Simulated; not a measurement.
Data:

```xyz
1
Lattice="-2.5121 2.5232 2.5121 2.5121 -2.5232 2.5121 2.5121 2.5232 -2.5121" Properties=species:S:1:pos:R:3 pbc="T T T"
Ba     0.0000     0.0000     0.0000
```

No spin polarisation.

Level of theory: PBE (PAW; 420 eV plane waves; no SOC), earlier PAW set. Γ-centred 19×19×19 mesh, Fermi–Dirac width 0.1 eV.

Task: Predict the stress (xx, yy, zz, yz, xz, xy; compression positive).

Result: (0.0, -0.1, 0.0, 0.0, 0.0, 0.0) GPa.

Task: Predict the band gap.

Result: Zero.

The cells carry an imposed strain or load. No phonon test of stability was made. The cell was made from Ba in the bcc (W type) structure (space group Im-3m, No. 229) by this change: uniaxial strain ε_yy = +0.44 %.
